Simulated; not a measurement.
Consider a periodic stack without vacuum, fcc La (0 0 1) on monoclinic HfO2 (1 0 0) (film strained to the substrate, started from cuts of the bulks and a machine-learned relaxation; slabs O20Hf8 and La8, which can lie off the formulas): substrate slab O20Hf8, film La8, surface cells [[0, 1], [-1, 0]] and [[0, -1], [2, 1]], film strained by -1.4 and +1.3 %, outermost planes O/O and La/La as cut, which need not be the usual terminations and can put a slab off its formula. Its start:

```
CELL_PARAMETERS angstrom
      5.35245     0.00000    -0.18108
      0.00000     5.21201    -0.10543
     -1.66795    -1.76801    22.13231
ATOMIC_POSITIONS crystal
  O  0.40577 0.78543 0.06740
  O  0.74653 0.09292 0.03282
  O  0.24521 0.31809 0.03260
  O  0.90558 0.65539 0.06737
  Hf 0.23019 0.52889 0.11534
  Hf 0.79187 0.49558 0.21913
  Hf 0.29207 0.07444 0.21915
  Hf 0.73036 0.95288 0.11545
  O  0.32365 0.90024 0.29873
  O  0.64009 0.22324 0.26554
  O  0.14007 0.38609 0.26555
  O  0.82356 0.73717 0.29870
  O  0.49615 0.25924 0.15426
  O  0.52309 0.75557 0.18007
  O  0.02317 0.78138 0.18003
  O  0.99612 0.25592 0.15430
  Hf 0.17179 0.62790 0.34523
  Hf 0.73388 0.59446 0.44894
  Hf 0.23378 0.17059 0.44887
  Hf 0.67179 0.04902 0.34526
  O  0.21784 0.03065 0.53158
  O  0.55878 0.33763 0.49694
  O  0.05897 0.46852 0.49691
  O  0.71875 0.80511 0.53179
  O  0.44061 0.36783 0.38427
  O  0.46799 0.86424 0.41009
  O  0.96789 0.86758 0.41003
  O  0.94053 0.34211 0.38427
  La 0.44045 0.27199 0.72102
  La 0.94000 0.77449 0.72043
  La 0.85831 0.19624 0.57359
  La 0.35830 0.67804 0.57360
  La 0.60557 0.44506 0.99077
  La 0.10556 0.92650 0.99077
  La 0.01699 0.34160 0.84355
  La 0.51658 0.84397 0.84295
```

The start was prepared with a machine-learned potential, and the result is one local minimum, with the in-plane cell held and forces under 0.04 eV/Å; the film can end far from its bulk form.

Computed with PBE (plane waves to 420 eV, PAW). Scalar-relativistic, without spin–orbit coupling; the runs are not spin-polarised; PBE gaps are too small against experiment. Its k-point mesh 6×6×1, Fermi–Dirac width 0.05 eV.

Problem. Predict the relaxed interface.

Solution. The interface area is 27.9 Å² and the period is 22.00 Å. The heights between the nearest atoms of the two slabs at the two interfaces is 0.99 and 0.99 Å and the La–O contacts across the interfaces within 1.22 times the sum of covalent radii is 16, mean 2.37 Å. The Hf–La contacts across the interfaces within 1.22 times the sum of covalent radii is 16, mean 3.83 Å.
